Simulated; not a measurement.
**YN, response to strain**

Start from YN in the rock salt structure (space group Fm-3m, No. 225; a = 4.9058 Å). Axes: x, y, z lie along the cube axes.

Strains are applied to the cell and any free atomic positions relax; under biaxial strain the out-of-plane vector relaxes too.

Calculations: PBE/PAW, no spin-orbit coupling.

Notes on the quantities. energy relative to the base: free energy F.

```tsv
case	shortest interatomic distance	band gap	energy relative to the base
base	2.453 Å	0.21 eV	0 meV/atom
biaxial strain +3.61 %, plane normal [001], relaxed out of plane	2.410 Å	0.06 eV	+37 meV/atom
uniaxial strain ε_yy = −3.43 %	2.369 Å	zero	+20 meV/atom
tensor shear ε_xz = −3.61 %	2.453 Å	zero	+30 meV/atom
tensor shear ε_xy = −0.58 %	2.453 Å	0.18 eV	+0.8 meV/atom
```

A case with no gap was solved on a k-mesh chosen for an insulator, which is coarse for it. Stability against distortions was not tested. The base started in Pnma and relaxed to Fm-3m at this level. The final runs are not spin-polarised. A zero or small gap of YN can be the functional's error rather than a property of the material.
